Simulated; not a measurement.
Stackings of close-packed GaP layers, whether or not another structure of GaP lies lower:

A. GaP, stacking ACBACACABACBABABCBACBCBC
B. GaP, stacking ACBABC
C. GaP, stacking ACBACACAC
D. GaP, stacking ACBABABCBC

Calculation: PBE (plane waves to 420 eV, PAW). Spin–orbit coupling is left out; PBE gaps are too small against experiment.

Order them by energy over the cubic form, lowest first.

B (2.7 meV/atom), A (4.4 meV/atom), D (5.3 meV/atom), C (6.1 meV/atom)
